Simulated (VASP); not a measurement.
BP: energy against volume

BP (zinc blende, F-43m, 11.552 Å³/atom and stress up to 0.01 GPa in the relaxed cell, cube axes along x, y and z) under an equal strain ε along all three axes. PBEsol in VASP (plane waves, PAW), 600 eV, 12×12×12 Γ-centred mesh, Gaussian smearing 0.05 eV; ions are relaxed, or left where forces stay under 0.02 eV/Å, within the symmetry of each cell.

Here V stands for volume and E for E less E0.

| volume (Å³/atom) | E less E0 (meV/atom) | pressure (GPa) |
|---|---|---|
| 10.5428 | ? | ? |
| 10.8723 | 23.48 | 11.49 |
| 11.0395 | 13.07 | 8.35 |
| 11.2085 | 5.77 | 5.40 |
| 11.3792 | 1.45 | 2.62 |
| 11.5516 | 0.00 | 0.00 |
| 11.7257 | 1.30 | -2.46 |
| 11.9016 | 5.23 | -4.77 |
| 12.0792 | 11.69 | -6.94 |
| 12.2586 | 20.56 | -8.98 |

**Question.** Using the third-order Birch-Murnaghan form, a cubic in V^(-2/3), estimate the missing E at V = 10.5428 from the other rows, showing the fit.

**Answer.** With u = V^(-2/3) - 0.196, the rows have u = 0.007760, 0.005697, 0.003665, 0.001663, -0.000309, -0.002250, -0.004164, -0.006049, -0.007907. Least squares gives E = 0.046 + 250.14·u + 358357·u² - 181459·u³. Residuals (row less fit): -0.002, 0.002, 0.003, -0.002, -0.003, 0.001, -0.001, 0.005, -0.003; standard error 0.003 (degrees of freedom: 5). Its minimum lies at u = -0.000349, so V0 = (0.195651)^(-3/2) = 11.56. There d²E/du² = 717100 and d³E/du³ = -1089000, so B0 = (4/9) × 11.56^(-7/3) × 717100 × 0.160218 = 169 GPa (the last factor turns the table's units into GPa), and B0' = 4 + (2/3) × 0.195651 × (-1089000)/717100 = 3.8. The departure of B0' from 4 rests on the cubic coefficient alone. At the withheld row, u = 0.011984, so E = 0.046 + 250.14 × 0.011984 + 358357 × 0.011984² - 181459 × 0.011984³ = 54.197 meV/atom. The calculation gives 54.14 meV/atom, 0.057 meV/atom below the prediction (0.1 % of the range of E in the table). The row lies outside the fitted rows, so this is an extrapolation. The scatter of the fitted rows lies at the last printed digit.

Other structures, which can take over under pressure, weren't tried. The same form fitted to the pressure column gives B0' = 3.8; series where the two differ by over 0.4 aren't shown. Rows are the converged runs of the series near zero and its far end, less any whose ions stayed unrelaxed beside relaxed ones; series whose fitted rows scatter by over a few per cent of the range, as at a crossing or softening among them, aren't shown in this form.
